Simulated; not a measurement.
A geometry from early in the relaxation of Cl on the 1x1 (111) surface of fcc Ag, one in a 1x1 cell, started at the site 'bridge Ag-Ag (span 2.9 Å)'.

```xyz
5
Lattice="2.9334 0.0000 0.0000 -1.4667 2.5404 0.0000 0.0000 0.0000 26.5000" Properties=species:S:1:pos:R:3 pbc="T T T"
Ag     0.0000     1.6936     9.6916
Ag     1.4667     0.8468    12.0709
Ag     0.0079     0.0046    14.4607
Ag    -0.0320     1.6751    16.8002
Cl     0.7040     0.4065    18.9368
```

Model: 5-atom slab, 7.1 Å thick at the start under the adsorbate (thin: gaps and levels are the slab's own), 12x12x1 mesh, Fermi-Dirac 0.1 eV, dipole correction, one frame; start symmetry kept, larger cells not searched; no spin, no spin-orbit, no U, no dispersion correction.

### Question
Which of the free atoms feel forces over three tenths of the largest in PBE, and what are they? Held atoms (counted from 1): 1, 2.

### Answer


| atom | Fx (eV/Å) | Fy | Fz |
|---|---|---|---|
| Cl5 | 0.00 | 0.00 | 0.22 |
| Ag4 | 0.00 | 0.00 | -0.16 |
| Ag3 | 0.00 | 0.00 | -0.09 |
